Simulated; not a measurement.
# (CdTe)2/(HgSe)4 zinc blende (111) superlattice on CdTe

A (111) superlattice of 2 double layers of CdTe and 4 of HgSe (both in the zinc blende type), in-plane lattice that of CdTe; the cell holds Cd2Te2Hg4Se4.

Calculation: PBE (plane waves to 420 eV, PAW). No spin–orbit coupling; with elements this heavy it can move edges by tenths of an eV. Its k-point mesh 9×9×2, Fermi–Dirac width 0.01 eV.

- period: 21.49 Å
- in-plane lattice vector: 4.681 Å
- strain of bulk HgSe held on this lattice, in plane and along the normal: +5.75 %, then -4.05 %
- PBE gap of the superlattice over the mesh and listed points off it: under 0.05 eV

```
CELL_PARAMETERS angstrom
      4.68105     0.00000     0.00000
     -2.34052     4.05391     0.00000
      0.00000     0.00000    21.48920
ATOMIC_POSITIONS crystal
  Cd 0.00000 0.00000 0.99538
  Te 0.00000 0.00000 0.12894
  Cd 0.33333 0.66667 0.17342
  Te 0.33333 0.66667 0.30640
  Hg 0.66667 0.33333 0.35168
  Se 0.66667 0.33333 0.47763
  Hg 0.00000 0.00000 0.51274
  Se 0.00000 0.00000 0.63909
  Hg 0.33333 0.66667 0.67406
  Se 0.33333 0.66667 0.80054
  Hg 0.66667 0.33333 0.83571
  Se 0.66667 0.33333 0.96256
```
